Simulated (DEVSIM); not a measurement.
# GaP p-n junction from an implanted or diffused profile

Device: GaP p-n junction from an implanted or diffused profile, at 300 K.

```tsv
layer (left to right)	material	thickness (μm)	Nd (cm⁻³)	τn (s)	τp (s)
1	GaP	190	2.1e15	1.2e-6	1.2e-6
```

Added acceptor profile: 1.1e17 cm⁻³ × exp(−(x − 0.026 μm)²/(2·(0.2 μm)²)). Left contact: ohmic. Right contact: ohmic. Voltage is applied to the left contact. Recombination: SRH at mid-gap, Auger. Mobility is constant in doping.

This is a model device: material constants are rounded textbook-type values typed into the input, and sizes, dopings and lifetimes were drawn at random. Values at 300 K.

```csv
parameter,GaP
gap (eV),2.26
affinity (eV),3.8
permittivity,11.1
Nc (cm⁻³),1.8e19
Nv (cm⁻³),1.9e19
μn (cm²/Vs),250
μp (cm²/Vs),150
Cn (cm⁶/s),1e-30
Cp (cm⁶/s),1e-30
```

Model (solved in DEVSIM): 1D drift-diffusion, Boltzmann statistics, complete ionisation; no tunnelling, impact ionisation, image-force lowering or self-heating.

```
Property                                        Result
---------------------------------------------  -------
Potential step across the device at zero bias  1.892 V
Dark forward voltage at 1 A/cm²                1.974 V
```

Small-signal capacitance in reverse bias (quasi-static):

```csv
V (V),C (nF/cm²)
-0.1,8.68
-0.25,8.37
-0.5,7.92
-0.75,7.54
-1,7.21
-1.5,6.67
-2,6.23
-2.5,5.88
-3.25,5.44
-4,5.09
-5,4.71
```

Dark forward current:

```tsv
V (V)	J (A/cm²)
0.70	4.2e-13
0.85	8.4e-12
0.95	6.2e-11
1.10	1.3e-9
1.25	2.9e-8
1.35	3.0e-7
1.50	3.4e-5
1.65	0.0091
1.75	0.14
1.90	0.67
2.05	1.4
2.20	2.2
2.30	2.8
2.45	3.9
2.60	5.1
2.70	6.0
2.85	7.5
3.00	9.2
3.10	10
3.25	12
```
